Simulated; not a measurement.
Consider Mg$_{2}$FeH$_{6}$ (space group Fm-3m, No. 225; a = 6.344 Å).

Method: PBEsol (PAW, no spin-orbit coupling).

Before the change:

* **Shortest interatomic distance**: 1.550 Å
* **Band gap**: 1.80 eV
* **Width of the top valence band**: 0.78 eV

It is then changed as follows: cell and atoms relaxed at P = 3 GPa.

Task: What does the calculation give for the shortest interatomic distance after the change?

Result: The shortest interatomic distance decreases by 0.005 Å, from 1.550 Å to 1.546 Å.

Task: What happens to the band gap?

Result: The band gap grows by 0.02 eV to 1.82 eV.

Task: How does this affect the width of the top valence band?

Result: The width of the top valence band rises by 0.03 eV to 0.81 eV.

Each relaxation kept the symmetry of its starting cell; stability was not tested. Starting moments died away in a run here; a magnetic solution may still exist. No spin polarisation for Mg2FeH6.
